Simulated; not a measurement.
Consider the formation energy of Cd2W2O7 (Fd-3m) from the elements. Reaction: 2 Cd (hcp) + 2 W (bcc) + 7/2 O2 (gas) → Cd2W2O7 (Fd-3m). The sign is products less reactants. The value is per atom of the solid.

Cd2W2O7 (Fd-3m), 22 atoms in the cell; this is a structure built by hand that this text hasn't matched to a measured one; metallic (partly filled levels) with PBE; spin state with PBE: parallel moments, net moment 3.0 μB a cell, k-point mesh 6×6×6 on the run's own vectors.
```xyz
22
Lattice="0.0000 5.2224 5.2224 5.2224 0.0000 5.2224 5.2224 5.2224 0.0000" Properties=species:S:1:pos:R:3 pbc="T T T"
W      3.9168     3.9168     6.5280
W      6.5280     3.9168     3.9168
W      6.5280     6.5280     6.5280
W      3.9168     6.5280     3.9168
Cd     3.9168     3.9168     1.3056
Cd     1.3056     3.9168     3.9168
Cd     1.3056     1.3056     1.3056
Cd     3.9168     1.3056     3.9168
O      2.6112     2.6112     2.6112
O      0.0000     0.0000     0.0000
O      7.8336     9.7847     7.8336
O      7.1734     5.2224     5.2224
O      7.8336     5.8826     7.8336
O      3.2714     5.2224     5.2224
O      9.7847     7.8336     7.8336
O      5.2224     5.2224     3.2714
O      5.8826     7.8336     7.8336
O      5.2224     5.2224     7.1734
O      5.2224     3.2714     5.2224
O      7.8336     7.8336     5.8826
O      5.2224     7.1734     5.2224
O      7.8336     7.8336     9.7847
```

Cd (hcp, P6₃/mmc), 2 atoms in the cell, k-point mesh 24×24×10 on the run's own vectors. Conventional cell: a = 3.023 Å, b = 3.023 Å, c = 5.793 Å, α = 90.00°, β = 90.00°, γ = 120.00°.

W (bcc, Im-3m), 1 atom in the cell; spin state with PBE: run without spin, k-point mesh 26×26×26 on the run's own vectors. Conventional cell: a = 3.1837 Å, b = 3.1837 Å, c = 3.1837 Å, α = 90.00°, β = 90.00°, γ = 90.00°.

An isolated O2 molecule (triplet) in a box of 11 × 11 × 13 Å.

All numbers come from an electronic-structure code, plane waves with PAW, the program's default PAW set, cutoff 420 eV, 500 eV for r2SCAN. The structures are at rest with PBE; other levels are single points on them. Neutral cells; Fermi-Dirac smearing of at most 0.10 eV in the solids, energies taken to zero width. The lattices are those relaxed with PBE, so at other levels the solids can be strained, which adds to the spread. Larger cells are relaxed from a start prepared with the learned potential CHGNet, on a coarser mesh till forces fall under 0.03 eV/Å, which some starts already meet. A dispersion term (D3(BJ), or D4 for r2SCAN) was computed beside these levels and is taken off wherever the name lacks it. Static lattices, no vibrational contributions. No structure search was made; lower ones may exist. Spin-orbit coupling is left out. The d electrons get no Hubbard U. Spin states are those reached from the starting moments, not proven ground states. The state moves with the level: Cd2W2O7 (Fd-3m) has a net moment of 3.8 μB with r2SCAN and 3.0 μB with PBE. Where moments are parallel, another order may lie lower.

Predict the value from PBE.

-1.68 eV/atom, for 2 Cd (hcp) + 2 W (bcc) + 7/2 O2 (gas) → Cd2W2O7 (Fd-3m).

List the value at the remaining levels and say how far they part.


```tsv
Level	value (eV/atom)	less PBE
r2SCAN	-1.88	-0.20
```

The levels shown span 0.20 eV/atom, from r2SCAN (-1.88) to PBE (-1.68).
